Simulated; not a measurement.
A structure of rock-salt TaC (1 1 1) on wurtzite GaN (0 0 1) (film strained to the substrate, started from cuts of the bulks and a machine-learned relaxation; slabs Ga6N6 and C4Ta4, which can lie off the formulas) off equilibrium:

```yaml
crystal:
  lattice:
    - [3.21848, 0.00000, 0.06409]
    - [1.60924, 2.78728, 0.01451]
    - [0.93658, -0.86572, 26.58931]
  atoms:
    - { symbol: Ga, position: [0.68527, 0.64132, 0.06303] }
    - { symbol: Ga, position: [0.30594, 0.34775, 0.16153] }
    - { symbol: N, position: [0.65342, 0.67160, 0.13656] }
    - { symbol: N, position: [0.36431, 0.29874, 0.03967] }
    - { symbol: Ga, position: [0.59241, 0.72233, 0.25973] }
    - { symbol: Ga, position: [0.19945, 0.42522, 0.35764] }
    - { symbol: N, position: [0.54858, 0.74975, 0.33319] }
    - { symbol: N, position: [0.27385, 0.37969, 0.23473] }
    - { symbol: Ga, position: [0.45572, 0.79049, 0.45559] }
    - { symbol: Ga, position: [0.03147, 0.47963, 0.55637] }
    - { symbol: N, position: [0.38419, 0.80311, 0.52833] }
    - { symbol: N, position: [0.13990, 0.44865, 0.43118] }
    - { symbol: C, position: [0.95614, 0.46818, 0.63048] }
    - { symbol: C, position: [0.22565, 0.83323, 0.72391] }
    - { symbol: C, position: [0.48580, 0.20212, 0.81893] }
    - { symbol: C, position: [0.75052, 0.57501, 0.91516] }
    - { symbol: Ta, position: [0.59915, 0.14802, 0.67104] }
    - { symbol: Ta, position: [0.86225, 0.51458, 0.76817] }
    - { symbol: Ta, position: [0.11726, 0.88756, 0.86400] }
    - { symbol: Ta, position: [0.39325, 0.25650, 0.95531] }
```

The numbers are results of PBE (plane waves to 420 eV, PAW), not measurements. Spin–orbit coupling is left out; the runs are not spin-polarised. Its k-point mesh 11×11×1, Fermi–Dirac width 0.05 eV.

**Question.** What forces act on the atoms (eV/Å, in the order given), and what is the pressure?

**Answer.** 
```csv
atom,Fx,Fy,Fz
Ga1,-0.048,-0.007,0.024
Ga2,-0.012,0.003,-0.230
N3,0.010,0.003,0.222
N4,0.005,-0.040,-1.516
Ga5,-0.047,-0.006,-0.132
Ga6,-0.069,-0.011,0.061
N7,-0.048,-0.016,-0.041
N8,-0.040,-0.017,0.204
Ga9,-0.023,-0.025,-0.022
Ga10,0.091,0.007,-1.179
N11,0.022,0.012,0.969
N12,-0.059,-0.025,-0.082
C13,-0.069,-0.043,1.094
C14,-0.066,-0.007,-0.856
C15,0.079,0.019,-1.014
C16,0.047,-0.052,-0.030
Ta17,0.055,0.070,-0.998
Ta18,-0.062,0.063,1.663
Ta19,0.079,-0.006,0.280
Ta20,0.153,0.075,1.583
```

Pressure: -1.34 GPa.
